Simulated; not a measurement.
Worked sum: formation energy of BC3 (Cmcm) from the elements

We look at the formation energy of BC3 (Cmcm) from the elements. Reaction: B (R-3m) + 3 C (graphite) → BC3 (Cmcm). A negative value means that the right-hand side lies lower. The value is per atom of the solid.

BC3 (Cmcm), 16 atoms in the primitive cell, which has half the volume of the conventional one; this is a structure built by hand that this text hasn't matched to a measured one. Conventional cell: a = 5.1594 Å, b = 8.9373 Å, c = 6.5780 Å, α = 90.00°, β = 90.00°, γ = 90.00°.

Method: PAW, neutral cells at 0 K with nuclei at rest, on structures from PBE+D3(BJ). The program runs with its default PAW set. Other levels take these structures. The lattices are those relaxed with PBE+D3(BJ), so at other levels the solids can be strained, which adds to the spread.

Total energies of the cells in eV, at zero smearing width. They compare only within one column; the weights balance every element.

```
cell          atoms  weight    r2SCAN+D4         RPBE
------------  -----  ------  -----------  -----------
BC3 (Cmcm)       16      +3  -3644.53060  -3651.78314
B (R-3m)         12      −1  -1879.72173  -1883.98291
C (graphite)      4      −9  -1006.96431  -1008.87576
```

r2SCAN+D4: 3 × (-3644.53060) − (-1879.72173) − 9 × (-1006.96431) = 8.809 eV; dividing by 48 atoms gives 0.18 eV/atom.

RPBE: 3 × (-3651.78314) − (-1883.98291) − 9 × (-1008.87576) = 8.515 eV; dividing by 48 atoms gives 0.18 eV/atom.

What follows from the r2SCAN+D4 value: A formula unit of BC3 has 4 atoms, so it forms with 0.1835 × 4 = 0.734 eV, or 70.8 kJ/mol at 96.485 kJ/mol per eV.
